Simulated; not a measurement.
Consider CaMg2Bi2 (space group P-3m1, No. 164; a = 4.735 Å, c = 7.598 Å).

Levels (PAW): PBEsol (420 eV, no spin-orbit coupling); HSE06 (420 eV, scalar-relativistic without spin-orbit coupling).

Its gap is 0.52 eV with PBEsol and 1.11 eV with HSE06.

Now apply this change: the cell is scaled by 0.9949 in all directions, atoms relaxed at fixed cell.

With PBEsol the gap becomes 0.58 eV.

Q: If the HSE06 correction stayed the same, what would the HSE06 gap be, and what does the HSE06 run give?

A: A rigid correction of +0.59 eV gives 1.17 eV. The HSE06 run gives 1.14 eV, so the two effects roughly add.

Single points use the geometry relaxed with PBEsol. Spin-orbit coupling, missing from the scalar runs, can matter with Bi. The cells carry an imposed strain or load. Stability against distortions was not tested.
